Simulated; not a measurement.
Consider the following.

```
CELL_PARAMETERS angstrom
      0.00000     2.89099     2.89099
      2.89099     0.00000     2.89099
      2.89099     2.89099     0.00000
ATOMIC_POSITIONS crystal
  Al 0.00000 0.00000 0.00000
  As 0.25000 0.25000 0.25000
```

The numbers are results of PBE with spin-orbit coupling, rigid bands (plane waves, PAW), not measurements. Condition of this run: hydrostatic pressure of -3.6 GPa (compression positive) (the target of the relaxation). How the cell was made: cell and atoms relaxed with PBEsol, then loaded as said.

What conductivity effective mass do dilute holes have at 300 K?

0.62 mₑ.

What conductivity effective mass do dilute electrons have at 300 K?

0.33 mₑ.

And the band gap?

1.45 eV at this level; semilocal functionals usually fall short of the measured gap.

Rigid bands, one relaxation time for all states, no polarons. Geometry: cell and atoms relaxed with PBEsol.
